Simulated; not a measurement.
**MgSe (P6₃mc, No. 186, 4 atoms in the cell; start mp-1018040; a measured phase of this formula has another space group)**

These are r²SCAN0 (PAW) values and carry that method's errors.

Settings: plane-wave cutoff 520 eV, 9×9×4 k mesh (along the axes of the cell as run), Fermi–Dirac smearing 0.01 eV, scalar-relativistic PAW data made under PBE.

Cell (relaxed with PBEsol):

```cif
data_Mg2Se2
_chemical_formula_sum 'Mg2 Se2'
_space_group_name_H-M_alt 'P63mc'
_space_group_IT_number 186
_space_group_name_Hall 'P 6c -2c'
_cell_length_a 4.21934
_cell_length_b 4.21934
_cell_length_c 6.78460
_cell_angle_alpha 90.000
_cell_angle_beta 90.000
_cell_angle_gamma 120.000
loop_
_atom_site_label
_atom_site_type_symbol
_atom_site_symmetry_multiplicity
_atom_site_Wyckoff_symbol
_atom_site_fract_x
_atom_site_fract_y
_atom_site_fract_z
_atom_site_occupancy
Mg1 Mg 2 b 0.66667 0.33333 0.49766 1
Se1 Se 2 b 0.33333 0.66667 0.37734 1
```

For MgSe (P6₃mc, No. 186, 4 atoms in the cell; start mp-1018040; a measured phase of this formula has another space group), the band gap is 4.69 eV (on the SCF k mesh).

Spin–orbit coupling is not included.

A start named mp-… is a Materials Project structure, which need not be a measured phase.

The program is an electronic-structure code.
